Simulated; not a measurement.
**Co, three planes-slab (1×1) on hcp Re, six planes-slab (1×1), started at parallel, shifted by (2/3,1/3) (facing atoms over hollows or bridges; layers strained to one cell; started ferromagnetic); the local minimum reached from a spacing of 2.2 Å, and another start can end elsewhere**

Level of theory: PBE+D3(BJ) (plane waves to 420 eV, PAW). Spin–orbit coupling is left out. Its k-point mesh 18×18×1, Fermi–Dirac width 0.05 eV. A dipole correction is on.

- gap between facing atomic planes: 2.08 Å
- step of the vacuum level across the stack (top less bottom): -0.42 eV
- in-plane strain of Co, three planes-slab against the same thin slab relaxed alone: +13.0 %
- interaction energy of the frozen layers: -355.4 meV/Å²
- interaction energy without the D3 term at this geometry: -277.4 meV/Å²
- work functions of the lower and upper faces: 4.95 and 4.53 eV

```
CoRe2
1.0
    2.74271     0.00000     0.00000
   -1.37136     2.37526     0.00000
    0.00000     0.00000    35.29000
Re Co
6 3
Direct
  0.33333   0.66667   0.25753
  0.66667   0.33333   0.31753
  0.33333   0.66667   0.38285
  0.66667   0.33333   0.44485
  0.33333   0.66667   0.50927
  0.66667   0.33333   0.57178
  0.00000   0.00000   0.63065
  0.33333   0.66667   0.68418
  0.00000   0.00000   0.73494
```
Starting moments (μB, in the order of the record's atoms Re Re Re Re Re Re Co Co Co): 0.0 0.0 0.0 0.0 0.0 0.0 1.7 1.7 1.7.
